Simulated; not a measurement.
**Evanescent states of VBiO4 (I4_1/a, 12 atoms a cell, 12.8 Å³ an atom, -2 GPa at this level) along the tetragonal c axis**

Computed with r2SCAN (plane waves, PAW).

The gap is the functional's own, uncorrected, and κ follows it; spin-orbit coupling is left out.

Energies count from the valence-band top; κ is the least over a 6×6 mesh across the current.

```
E (eV)  κ (1/Å)  where
------  -------  -----
0.07      0.157  off Γ
0.20      0.260  off Γ
0.33      0.321  off Γ
0.46      0.344  off Γ
0.58        [?]  off Γ
0.71        [?]  off Γ
0.84        [?]  off Γ
0.97        [?]      Γ
1.10        [?]      Γ
1.24        [?]      Γ
1.36        [?]      Γ
1.50        [?]      Γ
1.62        [?]      Γ
1.75        [?]      Γ
1.89        [?]      Γ
2.02      0.354      Γ
2.15      0.340      Γ
2.27      0.322      Γ
2.40      0.142  off Γ
```

What belongs in the gaps?


- 0.58, κ (1/Å): 0.362
- 0.71, κ (1/Å): 0.377
- 0.84, κ (1/Å): 0.389
- 0.97, κ (1/Å): 0.393
- 1.10, κ (1/Å): 0.393
- 1.24, κ (1/Å): 0.392
- 1.36, κ (1/Å): 0.390
- 1.50, κ (1/Å): 0.386
- 1.62, κ (1/Å): 0.381
- 1.75, κ (1/Å): 0.374
- 1.89, κ (1/Å): 0.365
